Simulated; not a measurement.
Reference: ZnS (P6_3mc), PBEsol with spin-orbit coupling, rigid bands (plane waves, PAW); axes and stresses refer to this cell.

```yaml
crystal:
  lattice:
    - [3.78211, 0.00000, 0.00000]
    - [-1.89106, 3.27541, 0.00000]
    - [0.00000, 0.00000, 6.20778]
  atoms:
    - { symbol: Zn, position: [0.33333, 0.66667, 0.00041] }
    - { symbol: Zn, position: [0.66667, 0.33333, 0.50041] }
    - { symbol: S, position: [0.33333, 0.66667, 0.37459] }
    - { symbol: S, position: [0.66667, 0.33333, 0.87459] }
```

- hole mass along z: 1.52 mₑ
- electron conductivity mass: 0.182 mₑ
- Seebeck coefficient, n-type 1e19 cm⁻³: -106 μV/K

After one change the values are hole mass along z 0.99 mₑ; electron conductivity mass 0.179 mₑ; Seebeck coefficient, n-type 1e19 cm⁻³ -104 μV/K. What was changed between the two runs?
(A) hydrostatic pressure 10 GPa
(B) biaxial stress xx = yy = 1 GPa (compression positive)
(C) biaxial stress xx = yy = 2 GPa (compression positive)
(D) biaxial stress xx = yy = -2 GPa (compression positive)

D, biaxial stress xx = yy = -2 GPa (compression positive)

Masses are for dilute carriers at 300 K, harmonic means over directions unless an axis is named. Seebeck coefficients are for the stated density at 300 K, with one relaxation time for all states and whether or not that doping can be reached. Stresses and pressures are the targets of the relaxation.  The structure type is held under load, also where the real crystal would transform.

ZnS (P6_3mc) is not the form stable at room temperature and pressure; it is a metastable, high-pressure, high- or low-temperature or hypothetical form.
